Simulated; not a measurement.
GaP (F-43m), PBEsol with spin-orbit coupling, rigid bands: band gap 1.43 eV, N_c = 3.98e19 cm⁻³ and N_v = 2.22e19 cm⁻³ at 300 K, conductivity masses of 0.345 mₑ (electrons) and 0.478 mₑ (holes). Take k_BT = 0.02585 eV.

A film of it is 8 nm thick. Estimate the confinement energies in an infinite well.

ħ²π²/(2m t²) = 0.376 eV·nm²/(m/mₑ × t²) gives 17.0 meV for electrons and 12.3 meV for holes, so the gap would widen to about 1.46 eV. Finite barriers and nonparabolic bands lower this, and with several valleys or bands the heaviest mass along the normal sets the lowest level, not this average.

What built-in voltage has an abrupt junction with N_A = 1e17 and N_D = 1e18 cm⁻³, all dopants ionised?

V_bi = E_g/e − (k_BT/e) ln(N_c N_v/(N_A N_D)) = 1.43 − 0.02585 × 9.09 = 1.20 V. It follows the computed gap one for one.

What thermal injection velocity √(2k_BT/πm) limits a ballistic channel?

9.16e6 cm/s for electrons and 7.78e6 cm/s for holes, a ratio of √(m_h/m_e) = 1.18, for dilute carriers.

Rigid, parabolic bands with the computed gap; masses take one relaxation time for all states.
